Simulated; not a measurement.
A structure of (Cu,Zn) alloy cell Cu7Zn (face-centred cubic start) off equilibrium:

```yaml
crystal:
  lattice:
    - [3.63727, 3.63727, 3.63629]
    - [3.63568, -3.63568, 3.63629]
    - [3.63568, -3.63568, -3.63629]
  atoms:
    - { symbol: Cu, position: [0.00041, 0.75160, 0.75202] }
    - { symbol: Cu, position: [0.25000, 0.99557, 0.75124] }
    - { symbol: Zn, position: [0.99254, 0.50373, 0.49627] }
    - { symbol: Zn, position: [0.50746, 0.24627, 0.75373] }
    - { symbol: Cu, position: [0.25000, 0.75443, 0.49876] }
    - { symbol: Cu, position: [0.75000, 0.50200, 0.75200] }
    - { symbol: Cu, position: [0.00041, 0.24798, 0.24840] }
    - { symbol: Cu, position: [0.49959, 0.99840, 0.49798] }
    - { symbol: Cu, position: [0.25000, 0.50124, 0.24557] }
    - { symbol: Cu, position: [0.75000, 0.24800, 0.49801] }
    - { symbol: Cu, position: [0.49573, 0.75214, 0.24786] }
    - { symbol: Cu, position: [0.00428, 0.99786, 0.00214] }
    - { symbol: Cu, position: [0.25000, 0.24876, 0.00443] }
    - { symbol: Cu, position: [0.75000, 0.00199, 0.25200] }
    - { symbol: Cu, position: [0.49959, 0.50202, 0.00160] }
    - { symbol: Cu, position: [0.75000, 0.74800, 0.99801] }
```

Calculation: PBE (plane waves to 420 eV, PAW). No spin–orbit coupling. Its k-point mesh 6×6×6, Fermi–Dirac width 0.05 eV.

Question: What forces act on the atoms (eV/Å, in the order given), and what is the pressure?

Answer: 
```tsv
atom	Fx	Fy	Fz
Cu1	-0.070	0.047	0.000
Cu2	0.063	-0.063	0.132
Zn3	0.048	0.048	0.000
Zn4	-0.048	-0.048	0.000
Cu5	-0.063	0.063	-0.132
Cu6	-0.057	0.057	0.000
Cu7	0.047	-0.070	0.000
Cu8	0.070	-0.047	0.000
Cu9	0.063	-0.063	-0.132
Cu10	0.057	-0.057	0.000
Cu11	0.053	0.053	0.000
Cu12	-0.053	-0.053	0.000
Cu13	-0.063	0.063	0.132
Cu14	-0.057	0.057	0.000
Cu15	-0.047	0.070	0.000
Cu16	0.057	-0.057	0.000
```

Pressure: 2.27 GPa.
